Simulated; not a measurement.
Functionals compared on the (11-21) surface of MgB2 in its 1x1 cell (cut with top plane Mg, bottom plane Mg), outermost plane spacing 0.70 Å in the ideal cut (one of several cuts of this face), with 1 Mg a cell over the bulk's ratio, in the program (plane waves, PAW). The structure was relaxed with PBE; the other rows are single points on it. Cutoff 420 eV (500 eV for r2SCAN).

Slab: 22 atoms, B14Mg8, 9.9 Å thick at the start (thin: gaps and levels are the slab's own); k 9x9x1, smearing 0.1 eV, dipole-corrected; all atoms relaxed; held to the start's symmetry, so lower structures may exist; no spin, no spin-orbit, no U. These notes are the PBE run's.

| functional | work function of the top face (eV) | rough cost of the single point |
|---|---|---|
| PBE | 3.46 | – |
| LDA | 3.67 | around 90 core-seconds (rough) |
| PBEsol | ? | around 100 core-seconds (rough) |
| RPBE | 3.34 | very roughly 90 core-seconds |
| r2SCAN | 3.46 | about 2.6 core-minutes (a rough figure) |

Problem. Complete the blanks.

Solution. 
- PBEsol, work function of the top face (eV): 3.51

The program is an electronic-structure code.
